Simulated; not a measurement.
Take HfO2 (space group Pca2_1, No. 29) as the base.

```
HfO2
1.0
    5.24666     0.00000     0.00000
    0.00000     5.03039     0.00000
    0.00000     0.00000     5.05948
Hf O
4 8
Cartesian
  0.17054   1.34325   1.25774
  5.07612   3.68714   3.78749
  2.79388   3.68714   1.25774
  2.45279   1.34325   3.78749
  1.92571   0.35215   0.55092
  3.32095   4.67825   3.08067
  4.54904   4.67825   0.55092
  0.69762   0.35215   3.08067
  1.21801   2.71085   5.05199
  4.02866   2.31954   2.52225
  3.84134   2.31954   5.05199
  1.40533   2.71085   2.52225
```

Level of theory: r2SCAN (PAW; 500 eV plane waves; scalar-relativistic without spin-orbit coupling).

For the base:

| Property | Value |
|---|---|
| Volume per atom | 11.13 Å³ |
| Width of the top valence band | 0.83 eV |
| Band gap | 4.97 eV |
| Gap character | indirect, Γ → k = (0.200, 0.400, 0.400) in the run's primitive reciprocal basis |

The change: a hydrostatic pressure of 18 GPa.

Question: What happens to the volume per atom, width of the top valence band, band gap and gap character, and what is the hole mass under pressure?

Answer: The volume per atom decreases by 0.763 Å³, from 11.13 Å³ to 10.36 Å³; the width of the top valence band falls by 0.07 eV to 0.76 eV; the band gap grows by 0.26 eV, from 4.97 eV to 5.23 eV; the hole mass is 0.50 mₑ along a, 1.5 mₑ along b, 2.8 mₑ along c (at Γ); the gap character changes from indirect, Γ → k = (0.200, 0.400, 0.400) in the run's primitive reciprocal basis to indirect, Γ → Y.

Spin-orbit coupling, missing from the scalar runs, can matter with Hf. Load acts through the strain it causes; cell and atoms are relaxed under it. Masses are band curvatures over ±0.01 Å⁻¹ around the edge. The base's conduction-band minimum is the lowest point found on a Γ-centred 5×5×5 mesh and along symmetry lines, so its true position may lie nearby and the gap may be slightly smaller. Stability against distortions was not tested. Competing high-pressure phases were not computed. This is not the structure that HfO2 has at room temperature and ambient pressure.
